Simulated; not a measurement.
For antifluorite Li₂O, B3LYP (VWN-RPA form) (PAW) gives:

| Quantity | Value |
|---|---|
| band gap at the measured cell | 7.23 eV |
| elastic constant C11 | 219 GPa |
| elastic constant C44 | 61.4 GPa |
| Voigt–Reuss–Hill shear modulus | 74.5 GPa |

Question: What does Hartree–Fock (PAW) give for the same quantities?

Answer: 
- band gap at the measured cell: 15.07 eV (rises by 7.84 eV)
- elastic constant C11: 238 GPa (goes up by 8.7 %)
- elastic constant C44: 69.1 GPa (rises by 13 %)
- Voigt–Reuss–Hill shear modulus: 82.3 GPa (grows by 10 %)

For comparison: band gap 8 eV (measured, temperature not stated, no zero-point or thermal correction; as tabulated in Das et al. (2018), arXiv:1807.05623).

Changes are worked out from the printed values.

Unless a cell is named, each level is at its own relaxed cell.

Density-functional gaps are differences of (generalised) Kohn–Sham levels.

The program's density-functional and Hartree–Fock values are scalar-relativistic unless marked +SOC, with PAW data made under PBE.
